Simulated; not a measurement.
H2O on the (0001) surface of wurtzite GaN (2x2 with 3 H on 4 top atoms; a constructed slab, bottom: 3 H on 4 bottom sites), one in a cell of 36 Å², energies for each. Energies are against H2O(g), without zero-point or thermal terms; each row is named by its start (#2, #3: further inequivalent places of a kind).

Host crystal: wurtzite GaN, with a band gap (PBE, scalar-relativistic without spin-orbit coupling).

The numbers are results of PBE with D3(BJ) dispersion (plane waves to 420 eV, PAW), not measurements.

Slab: 49 atoms, 13.8 Å thick at the start with caps and adatoms under the adsorbate (thin: gaps and levels are the slab's own); k 4x4x1, smearing 0.01 eV, dipole-corrected; 23 atoms held, the rest relaxed; each run with such symmetry as its start has; no spin, no spin-orbit, no U.

A negative adsorption energy means that the adsorbate is more stable on the surface than in its reference. Starts that drift may end in the same place. Heights count from the host atoms within 0.3 Å of the top one.

| starting site | E_ads (eV) | height (Å) | nearest host atom (Å) | bonded to | change of the vacuum step (eV) | lateral drift (Å) |
|---|---|---|---|---|---|---|
| top H | -1.19 | 0.23 | Ga 2.10 | Ga | -1.10 | 3.2 |
| top H #2 | -1.19 | 0.23 | Ga 2.10 | Ga | -1.11 | 2.9 |
| hollow H-H-H | -0.14 | 2.26 | H 2.80 | none within bonding distance | 0.28 | 0.3 |
| hollow beside H | -1.19 | 0.23 | Ga 2.10 | Ga | -1.10 | 1.9 |
| bridge H-H (span 3.2 Å) | -1.19 | 0.23 | Ga 2.10 | Ga | -1.12 | 2.6 |
